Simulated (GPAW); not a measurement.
GPAW run on Sr (Fm-3m, 1 atom in the cell): self-consistent single point.

Method of the run: PBE, GPAW PAW datasets PBE (gpaw-data 1.0.1) (plane waves; GPAW 25.7.0).

The change in words: lattice scaled by 0.98; kpts: 7 7 7 → 5 5 5. Reference geometry:
```xyz
1
Lattice="0.0000 3.0309 3.0309 3.0309 0.0000 3.0309 3.0309 3.0309 0.0000" Properties=species:S:1:pos:R:3 pbc="T T T"
Sr     0.0000     0.0000     0.0000
```

Reference input (self-consistent single point, DFT PBE, plane waves, GPAW PAW datasets PBE (gpaw-data 1.0.1)): mode = pw; ecut = 600 eV; xc = PBE; kpts = 7 7 7; mesh shift (steps) = 0 0 0; occupations.name = fermi-dirac; occupations.width = 0.1 eV; nbands = -7; convergence.forces = 0.001 eV/Å; symmetry.symmorphic = false; symmetry.tolerance = 0.0005; maxiter = 100. This run's input differs from it in these lines:

```diff
@@ -5,5 +5,5 @@
 atoms = Atoms(['Sr'],
-              cell=[[0.000000, 3.030880, 3.030880],
-                    [3.030880, 0.000000, 3.030880],
-                    [3.030880, 3.030880, 0.000000]],
+              cell=[[0.000000, 2.970262, 2.970262],
+                    [2.970262, 0.000000, 2.970262],
+                    [2.970262, 2.970262, 0.000000]],
               scaled_positions=[[0.000000, 0.000000, 0.000000]],
@@ -13,3 +13,3 @@
             xc='PBE',
-            kpts=(7, 7, 7),
+            kpts=(5, 5, 5),
             occupations=FermiDirac(0.1),
```

Log, with long lists cut:

```
     iter     time        total  log10-change:
                         energy   eigst   dens  force
iter:   1 --:--:--    -1.671524
iter:   2 --:--:--    -1.722439   -1.19  -1.63
iter:   3 --:--:--    -1.711938   -2.50  -1.62
iter:   4 --:--:--    -1.688102   -2.33  -1.67
iter:   5 --:--:--    -1.689049   -3.71  -2.14
iter:   6 --:--:--    -1.688667c  -3.60  -2.18
iter:   7 --:--:--    -1.688557c  -4.48  -2.62
iter:   8 --:--:--    -1.688560c  -5.89  -3.38
iter:   9 --:--:--    -1.688529c  -5.48  -3.35
iter:  10 --:--:--    -1.688528c  -6.97  -3.68
iter:  11 --:--:--    -1.688528c  -8.54c -4.60c
iter:  12 --:--:--    -1.688527c  -7.93c -4.61c -23.34c
Converged after 12 iterations.

Dipole moment: (0.000000, 0.000000, -0.000000) |e|*Ang

Energy contributions relative to reference atoms: (reference = -86496.770008)

Kinetic:         -0.211645
Potential:       +1.965978
External:        +0.000000
XC:              -3.311659
Entropy (-ST):   -0.028324
Local:           -0.117039
SIC:             +0.000000
--------------------------
Free energy:     -1.702689
Extrapolated:    -1.688527

Showing only first 2 kpts
 Kpt  Band  Eigenvalues  Occupancy
  0     3    -14.55748    2.00000
  0     4      0.09649    2.00000
  0     5      6.23976    0.00000
  0     6      6.23976    0.00000

  1     3    -14.58666    2.00000
  1     4      0.95393    2.00000
  1     5      5.26708    0.00000
  1     6      6.46795    0.00000

Fermi level: 3.73053

Gap: 0.442 eV
Transition (v -> c):
   [... lines left out ...]
Direct/indirect transitions are different
Direct gap: 0.631 eV
Transition at: (s=0, k=6, n=4, [0.40, 0.40, -0.20])
Energy (eV): -1.688527

Forces in eV/Ang:
  0 Sr    0.00000    0.00000   -0.00000

Stress tensor:
    -0.003811    -0.000000     0.000000
    -0.000000    -0.003811     0.000000
     0.000000     0.000000    -0.003811
Stress (GPa, Voigt): [-0.6106 -0.6106 -0.6106  0.      0.     -0.    ]
```

The run converged in 12 iterations. GPAW prints stress with tension positive. Against the reference run the free energy rises by 6.1 meV/atom and the pressure goes from -0.08 to 0.61 GPa. Both differences mix the compression with the coarser k-mesh, and 5 5 5 is too coarse for energies of a few meV in this metal: the energy extrapolated to zero smearing falls instead, from -1.687854 to -1.688527 eV.

The starting cell has typed, rounded lattice constants, without a prior relaxation at this level. Its lattice was rescaled by up to half a per cent. For this run, on top of that: lattice scaled by 0.98. The log's line on a gap gives a spacing of levels on this mesh, which the program prints for metals too.
